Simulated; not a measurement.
Input:

```yaml
crystal:
  lattice:
    - [3.19047, 0.00000, 0.00000]
    - [-1.59523, 2.76302, 0.00000]
    - [0.00000, 0.00000, 24.57040]
  atoms:
    - { symbol: Mo, position: [0.66667, 0.33333, 0.62344] }
    - { symbol: Mo, position: [0.66667, 0.33333, 0.13586] }
    - { symbol: Mo, position: [0.33333, 0.66667, 0.86817] }
    - { symbol: Mo, position: [0.33333, 0.66667, 0.37873] }
    - { symbol: S, position: [0.66667, 0.33333, 0.93134] }
    - { symbol: S, position: [0.66667, 0.33333, 0.44183] }
    - { symbol: S, position: [0.33333, 0.66667, 0.68656] }
    - { symbol: S, position: [0.33333, 0.66667, 0.19778] }
    - { symbol: S, position: [0.33333, 0.66667, 0.56022] }
    - { symbol: Te, position: [0.33333, 0.66667, 0.05561] }
    - { symbol: S, position: [0.66667, 0.33333, 0.80496] }
    - { symbol: S, position: [0.66667, 0.33333, 0.31549] }
```

No spin polarisation.

Calculations: PBE-D3(BJ)/PAW, spin-orbit coupling left out. Settings: 12×12×2 k-points, 0.05 eV Fermi–Dirac smearing.

Problem. What band gap does the calculation give?

Solution. 0.15 eV.

Problem. What is the computed valence-band top at Γ (three highest levels, from the VBM)?

Solution. 0.00, -0.45, -0.77 eV.

Problem. Estimate the gap character (in this cell's own zone, which can be folded).

Solution. Indirect, Γ → K.

These are small ordered cells, not random alloys; other orderings at the same x differ. Spin-orbit coupling, missing from the scalar runs, can matter with Te. Whether these cells are dynamically stable was not tested. The cell was made from MoTe2 by this change: x(S) = 0.875, 12 atoms, P3m1. The zero or small gap of Mo4TeS7 can change with the level of theory.
